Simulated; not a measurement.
Worked example: self-consistent single point of InSb (R3m, 2 atoms in the cell) in the unnamed code.

Level of theory: LDA (PW92), default PAW files made with PBE (plane waves; the unnamed code).

The change in words: lattice scaled by 0.98; basis.ecutwfc: 30.9 Ry → 37.1 Ry. Reference geometry:
```
InSb
1.0
    0.00000     3.23028     3.23028
    3.23028     0.00000     3.23028
    3.23028     3.23028     0.00000
In Sb
1 1
Direct
  0.00447   0.00447   0.00447
  0.25000   0.25000   0.25000
```

Reference input (self-consistent single point, DFT, LDA (PW92), plane waves, default PAW files made with PBE): basis.ecutwfc = 30.9 Ry; kpoints.mp_grid.grid = 7 7 7; hamiltonian.xc = lda; hamiltonian.pseudopotentials = {kind: paw} (the program's default PAW files); scf.occupations.method = fermi_dirac; scf.occupations.width = 0.0007 Ry. This run's input differs from it in these lines:

Unnamed-code input:
```diff
@@ -2,5 +2,5 @@
   lattice:
-    - [0.000000, 3.230280, 3.230280]
-    - [3.230280, 0.000000, 3.230280]
-    - [3.230280, 3.230280, 0.000000]
+    - [0.000000, 3.165674, 3.165674]
+    - [3.165674, 0.000000, 3.165674]
+    - [3.165674, 3.165674, 0.000000]
   atoms:
@@ -9,3 +9,3 @@
 basis:
-  ecutwfc: 30.9 Ry
+  ecutwfc: 37.1 Ry
 kpoints:
```

Output, abridged:

```
SCF iter   1: F=—  HF=-11793.114052 eV  |F-HF|=—  |Δ(HF+E_count)|=         —  Δρ=7.21e-3  dr2=1.90e-2  ethr=1.77e-3  ⟨swp⟩=6.4  Hψ=4541  notcnv=0
all-band conjugate gradients solve this SCF's bands
preconditioner: auto → Kerker (q_TF=auto, 2.381 Å⁻¹)
SCF iter   2: F=—  HF=-11793.108703 eV  |F-HF|=—  |Δ(HF+E_count)|=   5.35e-3  Δρ=3.48e-3  dr2=5.77e-3  ethr=6.79e-5  ⟨swp⟩=2.6  Hψ=1663  notcnv=0
   [... lines left out ...]
SCF iter   3: F=—  HF=-11793.107441 eV  |F-HF|=—  |Δ(HF+E_count)|=   1.26e-3  Δρ=7.31e-4  dr2=6.55e-4  ethr=2.06e-5  ⟨swp⟩=3.0  Hψ=1753  notcnv=0
SCF iter   4: F=—  HF=-11793.107188 eV  |F-HF|=—  |Δ(HF+E_count)|=   2.53e-4  Δρ=2.45e-4  dr2=3.76e-5  ethr=2.34e-6  ⟨swp⟩=3.5  Hψ=1841  notcnv=0
SCF iter   5: F=—  HF=-11793.107183 eV  |F-HF|=—  |Δ(HF+E_count)|=   4.42e-6  Δρ=5.19e-5  dr2=2.46e-6  ethr=1.34e-7  ⟨swp⟩=2.0  Hψ=1107  notcnv=0
SCF iter   6: F=-11793.107183 eV  HF=-11793.107183 eV  |F-HF|=6.49e-10  |Δ(HF+E_count)|=   7.23e-8  Δρ=8.13e-6  dr2=4.02e-8  ethr=3.57e-10  ⟨swp⟩=4.1  Hψ=3360  notcnv=0
SCF 1 converged in 6 iterations: F = -11793.107183 eV  dr2 = 4.02e-8
Free energy (F): -11793.107183 eV
Internal energy: -11793.107106 eV  (E = F + TS)
E sigma→0 (E₀):  -11793.107145 eV
Entropy (-TS):   -0.000077 eV (-0.039 meV/atom)
Fermi energy:    8.046896 eV
--- Forces (eV/Å), atoms counted from 1 ---
  atom   1  In    -0.24290766    -0.24290766    -0.24290766
  atom   2  Sb     0.24290493     0.24290493     0.24290493
--- Stress (GPa, compression-positive) ---
        3.047390       0.748757       0.748757
        0.748757       3.047390       0.748757
        0.748757       0.748757       3.047390
  P = ⅓ Tr σ = 3.0474 GPa (30.474 kbar)
  The stress holds the Pulay correction. Without it, at fixed plane waves, as pw.x and ABINIT print it: P = 3.0428 GPa
```

The run converged in 6 iterations. Against the reference run the free energy rises by 15.8 meV/atom, the pressure goes from -0.16 to 3.05 GPa and the largest force goes from 0.365 to 0.421 eV/Å.

The starting cell has typed, rounded lattice constants, without a prior relaxation at this level. Its lattice was rescaled by up to half a per cent. One atom was moved a little off its site on purpose. For this run, on top of that: lattice scaled by 0.98. The unnamed code's pressure includes its estimate of the finite-basis (Pulay) stress. The run gives no clean gap (levels at the Fermi energy touch, overlap or are partly filled at this smearing), which alone does not show that the compound is a metal.
